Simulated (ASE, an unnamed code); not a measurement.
A thermal frame of CoSi2 (fluorite type), cell Co32Si64, with the crystal as the starting point [in the CHGNet run: it stayed crystalline; mean temperature 1226 K (target 1200 K); density 4.73 g/cm³, volume +5 % from the start crystal's], from MD with the machine-learned potential CHGNet 0.3.0 in ASE at 1200 K. All values below come from PBE (plane waves, PAW; the unnamed code).

| Property | Value |
|---|---|
| plane-wave cutoff | 420 eV |
| k-points | one point, (1/4, 1/4, 1/4) |
| Fermi-Dirac width | 0.103 eV |
| spin | not polarised; no spin-orbit coupling |

A check of the k-sampling: on the last frame of the same run a denser mesh moved the PBE forces by 0.035 eV/Å rms, the static pressure by -0.01 GPa and the free energy by 2 meV/atom. CHGNet's forces on these frames are only 0.67 times the DFT ones, so the atoms are displaced more than DFT's own dynamics would at this temperature.

```xyz
96
Lattice="10.8940 0.0000 0.0000 0.0000 10.8940 0.0000 0.0000 0.0000 10.8940" Properties=species:S:1:pos:R:3:forces:R:3 pbc="T T T"
Co   -0.1440   -0.1552    0.1922  -0.882   0.781  -1.003
Si    1.4971    4.2619    3.9539  -0.121  -2.675   2.458
Si    1.5544    1.2559    4.3073  -2.050   0.010   0.282
Co   -0.0461    2.4096    2.9145   1.293   1.077   0.282
Si    1.0603    1.1314    1.3503   0.505   2.658  -0.112
Si    1.5569    3.8386    1.5959  -0.697   0.578  -0.969
Co    2.3754   -0.0218    2.4748   2.947  -0.476   2.811
Si    4.2548    3.7271    1.7514  -0.672   3.533  -1.881
Si    3.9754    1.4860    1.9198   0.586  -2.130  -2.171
Co    2.8600    2.6047    0.2487  -0.177  -0.435  -0.681
Si    3.8744    1.2095    4.2554   1.307   0.682   0.219
Si    4.1163    4.1130    4.2594   0.868   0.311   0.347
Co    0.2413   -0.1869    5.9058  -1.420   2.171  -2.582
Si    1.6740    4.1314    9.7274  -0.210  -0.132   0.179
Si    1.5320    1.3087    9.4785   1.522  -1.762   2.868
Co    0.4080    2.7297    8.5152  -3.225   0.533  -0.373
Si    1.6218    1.4050    7.0825   0.107  -0.991  -1.213
Si    1.4928    3.9020    7.0760   1.543   1.299  -1.191
Co    3.0655   -0.2012    8.2236  -1.262  -0.773   0.268
Si    4.2646    3.9633    6.9313  -0.986  -0.087  -0.441
Si    4.4513    0.9921    7.1456  -0.377   2.580  -0.673
Co    2.9024    2.7816    5.6473  -0.904  -0.927  -0.728
Si    4.2563    1.1955    9.5566   0.007   1.083   1.321
Si    4.2016    3.9948    9.5846   0.497  -0.485   0.894
Co    0.0785    5.6495   -0.1244   2.042  -2.971   1.700
Si    1.4378    9.4595    4.1453   0.083   0.236  -0.100
Si    1.2787    6.5758    4.2603   2.193   2.440  -0.372
Co    0.2418    7.8118    2.7514  -0.367   1.296   0.274
Si    1.8807    6.6529    0.8774  -1.160   0.110   3.271
Si    1.0525    9.5053    1.4634   1.537  -2.043   0.351
Co    2.8941    5.4794    2.8923   0.241   0.716  -1.712
Si    4.2685    9.6215    1.2848  -1.464  -0.354   1.100
Si    4.2773    6.8849    1.3829  -0.851   0.527   0.490
Co    3.0093    8.2990   -0.1139   0.120  -1.150   0.711
Si    4.4281    7.0077    3.9932  -1.436  -1.259   0.996
Si    4.5153    9.7480    4.1625  -1.842  -1.544  -0.686
Co   -0.0033    5.4584    5.5327   2.468   0.029   2.399
Si    1.5739    9.6608    9.9011  -0.157   1.027  -0.736
Si    1.6146    6.9206    9.4853   0.790  -0.722  -0.618
Co    0.2683    8.4905    8.6610  -1.031  -1.350  -1.875
Si    1.5252    6.6829    6.9281   0.416   0.536  -0.442
Si    1.3931    9.3554    6.9071   1.917  -0.741   1.350
Co    3.0111    5.2816    8.1787  -1.361   1.797   0.256
Si    4.7812    9.4226    6.6635  -2.707   0.210   0.838
Si    4.1963    7.0091    6.7150   0.460  -1.618   0.679
Co    2.7370    8.2368    5.5005   1.137  -0.591  -0.222
Si    4.4265    6.6012    9.4577  -0.620   0.942   0.139
Si    4.4306    9.5520    9.6999   0.235  -0.223  -0.951
Co    5.6054   -0.0249    0.1562   1.019   2.454  -0.475
Si    6.9906    4.0799    4.4101   0.222  -0.868  -0.544
Si    7.1635    1.3186    4.0633  -0.732   0.438   1.955
Co    5.6295    2.6423    2.9952  -0.485   0.245   2.092
Si    6.7447    1.4241    1.6938   1.150  -0.605  -2.630
Si    6.6845    4.3216    1.5501   1.657  -1.197   1.078
Co    8.5387   -0.3413    3.3625  -2.301   0.112  -0.617
Si    9.7852    4.0343    1.6241  -0.133   0.483  -0.438
Si    9.3093    1.0852    1.8513   1.079   1.451  -1.360
Co    8.2767    2.8436    0.3297  -0.942  -0.045   0.936
Si    9.5443    1.2653    4.5215   2.457  -0.981  -2.223
Si    9.9749    4.0935    4.2935  -2.472  -1.492  -1.532
Co    5.5839    0.2972    5.4660   1.600  -0.897  -0.424
Si    7.0243    4.4458    9.8511  -0.746  -2.369   0.238
Si    6.8300    1.7046    9.8305   1.398  -1.687   1.106
Co    5.7244    2.6369    8.3323  -1.684   0.627  -0.988
Si    7.1281    1.5868    6.7514  -1.116  -0.252   0.784
Si    6.4726    4.3751    7.1875   2.453  -0.987  -0.923
Co    8.2294    0.1822    8.4147   0.656   1.737  -0.481
Si   10.0185    3.9885    7.0414  -2.106  -0.202   0.307
Si    9.6179    1.2915    6.8456   1.430  -0.086   2.762
Co    8.6524    2.7782    5.6237  -1.774   1.754   0.033
Si    9.6787    1.5585    9.9677  -0.289  -1.318  -1.045
Si    9.6142    3.9697    9.8362   0.792   1.013  -0.765
Co    5.3325    5.3860    0.2231   0.590  -0.894  -0.556
Si    6.8823    9.1467    4.3458   0.497   1.646  -0.889
Si    6.9671    6.6618    4.2619   1.109   0.877  -0.944
Co    5.5434    8.3293    2.6202   0.976   0.050   0.746
Si    6.7780    6.9378    1.1957   0.745  -0.173   0.997
Si    6.9885    9.7751    1.4207  -0.179  -0.908   1.217
Co    8.3664    5.2626    3.0233  -0.197   0.624  -1.401
Si    9.4249    9.5140    1.6820   1.437  -1.357  -0.434
Si    9.7881    6.7682    1.3795  -1.328  -0.090   0.273
Co    8.2160    8.4506    0.1293  -0.150  -2.220   0.224
Si    9.5999    6.7141    4.2256  -0.291   0.582  -0.191
Si    9.8831    9.2230    4.3804   0.398  -0.140   0.382
Co    5.6580    5.5035    5.4608  -2.277   0.158   1.231
Si    6.9875    9.6522    9.4540  -1.206  -0.533   1.685
Si    7.4822    6.8536    9.5895  -2.244   1.500   0.303
Co    5.6695    8.0825    8.2940   0.529   0.693  -0.338
Si    7.0382    6.7991    7.0709  -1.331   0.703  -1.588
Si    7.1095    9.7810    6.9656   0.059  -0.436  -0.306
Co    8.1426    5.3633    8.1502   3.049  -1.161   1.460
Si    9.6902    9.6845    7.3268  -0.163  -0.866  -1.456
Si    9.6509    6.6386    6.9219  -0.368   0.930  -0.285
Co    8.2093    8.1766    5.7968   1.728  -0.070  -0.523
Si    9.9513    6.6632    9.3430  -1.532   1.391  -0.527
Si    9.4915    9.5688    9.7198   0.175   0.643  -0.675
```

The free energy on this k-sampling (the code's own zero, frozen cores included) is -204747.6 eV, the static pressure (no kinetic part) is 1.74 GPa and the rms force component is 1.267 eV/Å. The largest force is 4.10 eV/Å on atom 7.
